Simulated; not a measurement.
BaTe under a change: tensor shear ε_xy = +0.29 %

Consider BaTe in the rock salt structure (space group Fm-3m, No. 225; a = 6.941 Å). Axes: x, y, z lie along the cube axes.

Perturbation: tensor shear ε_xy = +0.29 % (engineering shear γ = 0.0058); the atoms relax in the strained cell.

Level of theory: PBEsol/PAW, no SOC. Settings: 8×8×8 k-points, 0.05 eV Fermi–Dirac smearing.

| quantity | base | changed | shift |
|---|---|---|---|
| volume per atom | 41.81 Å³ | 41.81 Å³ | 0.00 Å³ |
| space group | Fm-3m (No. 225) | Immm (No. 71) | – |
| energy relative to the base (free energy F) | 0 meV/atom | 0.0 meV/atom | 0.0 meV/atom |
| pressure (mean of the normal stresses, compression positive) | 0.00 GPa | 0.00 GPa | 0.00 GPa |
| band gap | 1.46 eV | 1.45 eV | -0.01 eV |
| gap character | – | indirect, Γ → X | – |
| electron mass | 1.3 mₑ along k, 0.26 mₑ across (at X) | 1.3 mₑ along k, 0.26 mₑ across (at X) | – |
| valence-band top at Γ (three highest levels, from the VBM) | 0.00, 0.00, 0.00 eV | 0.00, -0.01, -0.02 eV | – |
| valley order (the lowest conduction-band minima on the path, energy above the VBM, named in the base's zone) | X along ⟨100⟩ 1.46 eV; a point along ⟨111⟩, about 0.2 Å⁻¹ from Γ 2.93 eV | X along [001] 1.45 eV; X along [100] 1.45 eV; a point along [1-11], about 0.2 Å⁻¹ from Γ 2.92 eV | – |
| stress (xx, yy, zz, yz, xz, xy; compression positive) | – | (0.00, 0.00, 0.00, 0.00, 0.00, -0.06) GPa | – |

Spin-orbit coupling, missing from the scalar runs, can matter with Te. Effective masses come from finite differences of ±0.01 Å⁻¹. Along k means along the line from Γ to the band edge. No phonon test of stability was made. Labels are those of the standard path for the cell's own space group.
